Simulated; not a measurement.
Levels about the gap of amorphous Si₄₈N₆₀ (108 atoms in a cell of 1300 Å³, 2.80 g/cm³; zone centre alone, so wide bands show as single levels with stretches between that a denser mesh fills), at the geometry that PBE relaxed, where it gives -5.7 GPa on a denser mesh. The participation number counts the atoms over which a state spreads; weights are charges in smoothed Voronoi cells. The levels come from a single point, so bond lengths are those of that geometry. Method of the levels: r2SCAN, scalar-relativistic without spin-orbit coupling. Sampling: the zone centre alone; Fermi-Dirac width 0.01 eV; collinear spin, started from moments on atoms (the moments died out). The usual formal charges leave 12 electrons over, so the level spacing at the Fermi energy parts defect or band states and needn't be the band gap. At PBE the levels at both edges of the gap are localised (band-tail or defect states), and the nearest spread-out levels lie 3.0 eV apart at the zone centre.

Preparation: random packing, a CHGNet melt and quench, and a DFT relaxation. N atoms were pushed apart under 1.9 Å during the dynamics, to hinder bonds among them. The hot cell started wider than the set density and was brought back towards it in steps. It is the lowest in DFT energy of 2 quenches. It is a model cell: composition and starting density were chosen by hand, and all elements were melted together. No dispersion term was used. Its density ended at the set value, 2.80 g/cm³. The simulated quench (nominally 150 K/ps over its main leg) is rapid and tends to freeze in more defects than a deposited or slowly cooled glass has. Values belong to this one cell and scatter from quench to quench. The volume was held where the preparation left it and the shape relaxed, at a PBE pressure of -5.7 GPa (tension). Stress components on the final sampling reach 5.8 GPa.

```
E - E(highest filled), eV  filling  spin  participation number        largest on  weight N  weight Si
-------------------------  -------  ----  --------------------  ----------------  --------  ---------
-1.79                       filled    dn                   9.1   N, 3 neighbours      0.89       0.11
-1.76                       filled    up                  17.2   N, 3 neighbours      0.61       0.39
-1.76                       filled    dn                  17.2   N, 3 neighbours      0.61       0.39
-0.68                       filled    dn                   4.7  Si, 2 neighbours      0.48       0.52
-0.68                       filled    up                   4.7  Si, 2 neighbours      0.48       0.52
0.00                        filled    up                   3.7  Si, 3 neighbours      0.39       0.61
0.00                        filled    dn                   3.7  Si, 3 neighbours      0.39       0.61
0.93                         empty    up                   7.0  Si, 4 neighbours      0.44       0.56
0.93                         empty    dn                   7.0  Si, 4 neighbours      0.44       0.56
1.60                         empty    up                  15.2  Si, 4 neighbours      0.38       0.62
1.60                         empty    dn                  15.2  Si, 4 neighbours      0.38       0.62
1.66                         empty    dn                  20.0  Si, 4 neighbours      0.37       0.63
1.66                         empty    up                  20.0  Si, 4 neighbours      0.37       0.63
1.79                         empty    up                  32.9  Si, 4 neighbours      0.40       0.60
```

Every level is a pair of equal energy in the two spins; the first and last rows show only one of their pair.

Most localised among these is the filled level at -0.00 eV, on a Si atom, which has 3 neighbours (N 1.87 Å, N 1.90 Å, N 1.94 Å).
